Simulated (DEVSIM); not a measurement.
Device: Mo/Al2O3/n-In0.53Ga0.47As capacitor, at 400 K.

```tsv
layer (left to right)	material	thickness (nm)	Nd (cm⁻³)
1	Al2O3	6.60	-
2	In0.53Ga0.47As	1400	1.6e17
```

Metal gate on the left, work function 4.6 eV. Fixed charge at the semiconductor interface -5.5e10 cm⁻² (in units of +e); interface traps 1.1e10 cm⁻² eV⁻¹, uniform in energy, neutral level at 0.5 of the gap above the valence band.

The device is made up for the run: typed textbook-type constants, with dimensions and the other settings drawn at random. Values at 300 K; Nc and Nv go as T^1.5, mobilities as T to minus their exponent, the gap by Varshni's rule with the affinity fixed.

```
parameter         Al2O3  In0.53Ga0.47As
----------------  -----  --------------
gap (eV)            6.8            0.74
affinity (eV)      1.35            4.51
permittivity          9            13.9
Nc (cm⁻³)             -          2.1e17
Nv (cm⁻³)             -          7.7e18
Varshni α (eV/K)      -         0.00035
Varshni β (K)         -             190
```

Model (solved in DEVSIM): 1D Poisson equation in equilibrium, Boltzmann statistics, complete ionisation; no quantum confinement or tunnelling. Metal contacts follow the ideal Schottky-Mott rule: no Fermi-level pinning, no interface dipoles.

The Al2O3 thickness was swept, all else fixed.

```json
[
 {"Al2O3 thickness (μm)": "0.0026", "threshold voltage (band bending 2φF) (V)": "-0.53", "capacitance of the dielectric stack (μF/cm²)": "3.06", "minimum of the low-frequency capacitance (μF/cm²)": "0.197"},
 {"Al2O3 thickness (μm)": "0.0036", "threshold voltage (band bending 2φF) (V)": "-0.55", "capacitance of the dielectric stack (μF/cm²)": "2.21", "minimum of the low-frequency capacitance (μF/cm²)": "0.193"},
 {"Al2O3 thickness (μm)": "0.0046", "threshold voltage (band bending 2φF) (V)": "-0.57", "capacitance of the dielectric stack (μF/cm²)": "1.73", "minimum of the low-frequency capacitance (μF/cm²)": "0.187"},
 {"Al2O3 thickness (μm)": "0.0056", "threshold voltage (band bending 2φF) (V)": "-0.59", "capacitance of the dielectric stack (μF/cm²)": "1.42", "minimum of the low-frequency capacitance (μF/cm²)": "0.184"},
 {"Al2O3 thickness (μm)": "0.0066", "threshold voltage (band bending 2φF) (V)": "-0.62", "capacitance of the dielectric stack (μF/cm²)": "1.21", "minimum of the low-frequency capacitance (μF/cm²)": "0.179"},
 {"Al2O3 thickness (μm)": "0.0079", "threshold voltage (band bending 2φF) (V)": "-0.65", "capacitance of the dielectric stack (μF/cm²)": "1.01", "minimum of the low-frequency capacitance (μF/cm²)": "0.174"}
]
```

From the first row to the last the threshold voltage (band bending 2φF) goes from -0.53 to -0.65. From the first row to the last the capacitance of the dielectric stack goes from 3.06 to 1.01.
